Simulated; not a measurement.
**By hand: surface energy of the Os(0001) slab, the mean of its two faces**

Subject: the surface energy of the Os(0001) slab, the mean of its two faces. Reaction: 16 Os (hcp) → cell A.

A: a slab of Os (hcp, P6₃/mmc) cut along (0001), 16 atoms, hexagonal cell of 2.75 Å (6.6 Å²), symmetry P-3m1 within 0.02 Å, 32.5 Å thick under 16 Å of vacuum, in-plane vectors held at the crystal's; planes from bottom to top: Os × 16; all atoms within 0.5 Å of the crystal's sites, in a cell too small to show a reconstruction; spin state with PBE: run without spin.

The program with PAW potentials; structures come from PBE relaxations, nuclei static, no net charge. The program runs with its PAW set soft_1. Other levels take these structures. The lattices are those relaxed with PBE, so at other levels the solids can be strained, which adds to the spread. A dispersion term (D3(BJ), or D4 for r2SCAN) was computed beside these levels and is taken off wherever the name lacks it. Space groups of crystals are read within 0.01 Å. Spin-orbit coupling is left out.

Total energies of the cells in eV, at zero smearing width. They compare only within one column; the weights balance every element.

| cell | atoms | weight | r2SCAN | PBEsol |
|---|---|---|---|---|
| A: Os(0001) slab | 16 | +1 | -182378.41133 | -180034.24968 |
| Os (hcp) | 2 | −8 | -22797.63321 | -22504.63119 |

r2SCAN: (-182378.41133) − 8 × (-22797.63321) = 2.6544 eV; dividing by 2 × 6.571 Å² and converting at 16.022 J/m² per eV/Å² gives 3.24 J/m².

PBEsol: (-180034.24968) − 8 × (-22504.63119) = 2.7998 eV; dividing by 2 × 6.571 Å² and converting at 16.022 J/m² per eV/Å² gives 3.41 J/m².
